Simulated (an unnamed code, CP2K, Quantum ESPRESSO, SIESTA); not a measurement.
# Code comparison for KCrCl3 (P1, 5 atoms in the cell)

Self-consistent single point, at a second geometry (atoms moved at random). First geometry:

```
CELL_PARAMETERS angstrom
      4.97792     0.00000     0.00000
      0.00000     4.97792     0.00000
      0.00000     0.00000     4.97062
ATOMIC_POSITIONS crystal
  K  0.00000 0.00000 0.99676
  Cr 0.50000 0.50000 0.48507
  Cl 0.50000 0.00000 0.48536
  Cl 0.00000 0.50000 0.48536
  Cl 0.50000 0.50000 0.98504
```
Moments meant for the start (each program seeds them in its own way; μB, in the order of the atoms K Cr Cl Cl Cl): 0.0 3.0 0.0 0.0 0.0.

Second geometry:
```
CELL_PARAMETERS angstrom
      4.97792     0.00000     0.00000
      0.00000     4.97792     0.00000
      0.00000     0.00000     4.97062
ATOMIC_POSITIONS crystal
  K  0.98604 0.99916 0.99706
  Cr 0.50103 0.48221 0.48891
  Cl 0.50874 0.00431 0.47280
  Cl 0.01515 0.50959 0.48866
  Cl 0.48905 0.50473 0.99016
```
Moments meant for the start (each program seeds them in its own way; μB, in the order of the atoms K Cr Cl Cl Cl): 0.0 3.0 0.0 0.0 0.0.

Shared settings, as the unnamed code writes them: kpoints.mp_grid.grid = 5 5 5; scf.occupations.method = fermi_dirac; scf.occupations.width = 0.01 Ry. Potentials and cutoffs stand in the table.

| code | model | ΔF from the first geometry (meV/atom) | pressure (GPa) | largest force (eV/Å) | size of the net moment (μB/atom) | cutoff |
|---|---|---|---|---|---|---|
| CP2K | PBEsol, GPW, DZVP-MOLOPT-SR-GTH basis, GTH-PBE potentials (GTH_POTENTIALS) | 10.0 | -1.90 | 0.526 | 0.80 | grid 600 Ry |
| unnamed code | PBEsol, PAW files made with PBE | 9.5 | -1.94 | 0.500 | 0.80 | default |
| SIESTA | GGA PBEsol, numerical atomic orbitals TZP, PseudoDojo PBEsol standard norm-conserving potentials (rewritten from UPF to PSML) | 8.7 | -3.02 | 0.445 | 0.80 | grid 300 Ry |
| Quantum ESPRESSO | PBEsol, GBRV 1.5 ultrasoft (PBESOL) pseudopotentials | 9.5 | -1.97 | 0.502 | 0.80 | 50 Ry |

Size of the force on each atom (eV/Å): Sizes of forces hide their directions.

| code | K1 | Cr2 | Cl3 | Cl4 | Cl5 |
|---|---|---|---|---|---|
| CP2K | 0.042 | 0.526 | 0.375 | 0.415 | 0.185 |
| unnamed code | 0.032 | 0.500 | 0.353 | 0.395 | 0.181 |
| SIESTA | 0.046 | 0.445 | 0.319 | 0.383 | 0.170 |
| Quantum ESPRESSO | 0.032 | 0.502 | 0.356 | 0.397 | 0.180 |

On the unnamed code's run: with one magnetic atom in the cell only a parallel order is possible.

The spread over the programs that give each value: ΔF from the first geometry within 1.3 meV/atom; pressure within 1.12 GPa; largest force within 0.081 eV/Å; size of the net moment within 0.00 μB/atom.

CP2K and SIESTA use small atom-centred bases, whose incompleteness enters pressures, forces and empty levels differently from a plane-wave cutoff. The unnamed code's pressure is given at a fixed set of plane waves, as the other plane-wave codes print theirs. In the pressure, SIESTA (by 1.07) lies more than 1 GPa from the median of the plane-wave programs.

The starting cell comes from a database of computed structures (which also holds hypothetical and non-ambient phases and stackings), without a prior relaxation at this level. For this run, on top of that: atoms moved at random.

Keys are those of the unnamed code.
